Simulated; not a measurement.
The parent structure is ZnS in the zinc blende structure (space group F-43m, No. 216; a = 5.357 Å). Axes: x, y, z lie along the cube axes.

Calculations: PBEsol (PAW, no spin-orbit coupling).

Before the change:

- Pressure: -0.01 GPa
- Valence-band top at Γ: 0.00, 0.00, 0.00 eV
- Band gap: 2.09 eV

It is then changed as follows: biaxial strain +0.83 %, plane normal [111], relaxed out of plane (Cartesian); in-plane vectors clamped, the third vector and the atoms free.

Task: Predict the new ratio −ε⊥/ε∥.

Result: The ratio −ε⊥/ε∥ amounts to 0.65.

Task: What does the calculation give for the pressure after the change?

Result: The pressure (mean of the normal stresses, compression positive) decreases by 0.86 GPa to -0.87 GPa.

Task: Predict the new valence-band top at Γ.

Result: The valence-band top at Γ (three highest levels, from the VBM) becomes 0.00, -0.07, -0.07 eV (base: 0.00, 0.00, 0.00 eV).

Task: How does this affect the band gap?

Result: The band gap shrinks by 0.10 eV, from 2.09 eV to 1.99 eV.

No phonon test of stability was made.
